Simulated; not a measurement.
## Effect of B vacancy on TiB2

Base system: a 9-atom supercell of TiB2 (space group P6/mmm, No. 191; a = 3.017 Å, c = 3.185 Å) at its relaxed geometry.

The change: a neutral B vacancy, atoms relaxed at fixed cell, starting from a slightly rattled geometry.

Calculations: unnamed code, PBEsol, PAW, cutoff 420 eV, spin-orbit coupling left out. Settings: 9×9×9 k-points, 0.05 eV Fermi–Dirac smearing.

The pressure goes from zero to -0.7 GPa and the largest displacement of a host atom from its site in the perfect cell comes out as 0.06 Å. The mean distance from the defect site to its nearest host atoms goes up by 0.03 Å, from 1.74 Å to 1.77 Å.

In so small a cell the defect repeats every few ångströms: this is an ordered compound, not a dilute defect. A case with no gap was solved on a k-mesh chosen for an insulator, which is coarse for it. All final runs are without spin polarisation. The defect cell is not spin-polarised.
